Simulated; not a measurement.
# Step by step: energy of one form of BP over another

Consider the energy of one form of BP over another. The value is E(A) − E(B), in meV per atom.

A: BP (rock salt, Fm-3m), 2 atoms in the cell; this is a structure built by hand that this text hasn't matched to a measured one.
```xyz
2
Lattice="0.0000 2.1603 2.1603 2.1603 0.0000 2.1603 2.1603 2.1603 0.0000" Properties=species:S:1:pos:R:3 pbc="T T T"
B      0.0000     0.0000     0.0000
P      2.1603     2.1603     2.1603
```

B: BP (zinc blende, F-43m), 2 atoms in the cell. Conventional cell: a = b = c = 4.5482 Å, α = β = γ = 90.00°.

Method: PAW, neutral cells at 0 K with nuclei at rest, on structures from PBE. The program runs with its default PAW set. Other levels take these structures. The lattices are those relaxed with PBE, so at other levels the solids can be strained. A dispersion term (D3(BJ), or D4 for r2SCAN) was computed beside these levels and is taken off wherever the name lacks it. No phonons were computed, so the higher form may be unstable once its symmetry is let go.

Total energies of the cells in eV, at zero smearing width. They compare only within one column; the weights balance every element.

```tsv
cell	atoms	weight	r2SCAN
A: BP (rock salt)	2	+1	-914.27521
B: BP (zinc blende)	2	−1	-916.68669
```

r2SCAN: (-914.27521) − (-916.68669) = 2.411 eV; dividing by 2 atoms gives 1206 meV/atom.

What follows from the r2SCAN value: Against the thermal energy at 300 K, k_BT = 25.9 meV, the difference of 1205.7 meV per atom is 47 k_BT. To turn the order at 1000 K, where k_BT = 86.2 meV, the higher one would need 14 k_B per atom more entropy.
